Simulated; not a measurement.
F on the 1x1 (001) (indexed on the two-atom tetragonal cell) surface of TiAl (cut with top plane Al), one in a 1x1 cell, energies for each (8.0 Å²). Energies are against ½ F2(g), without zero-point or thermal terms; each row is named by its start.

Computed with PBE (plane waves to 420 eV, PAW).

Slab: 6 atoms with the F, 7.9 Å thick at the start under the adsorbate (thin: gaps and levels are the slab's own); k 10x10x1, smearing 0.1 eV, dipole-corrected; 2 atoms held, the rest relaxed; each run with such symmetry as its start has, which keeps F from moving sideways, so a site here need not be a minimum; no spin, no spin-orbit, no U, no dispersion correction.

A negative adsorption energy means that the adsorbate is more stable on the surface than in its reference. Heights count from the host atoms within 0.3 Å of the top one.

| starting site | E_ads (eV) | height (Å) | nearest host atom (Å) | bonded to | Δ work function (eV) | lateral drift (Å) |
|---|---|---|---|---|---|---|
| top Al | -4.00 | 1.64 | Al 1.64 | Al | 4.93 | 0.0 |
| hollow Al-Al-Al-Al over Ti at depth 1.9 Å | -3.42 | 1.23 | Al 2.35 | four Al, all at 2.35 Å (long for Al-F bonds) | 1.21 | 0.0 |
| bridge Al-Al (span 2.8 Å) | -4.43 | 1.26 | Al 1.89 | Al | 1.05 | 0.0 |
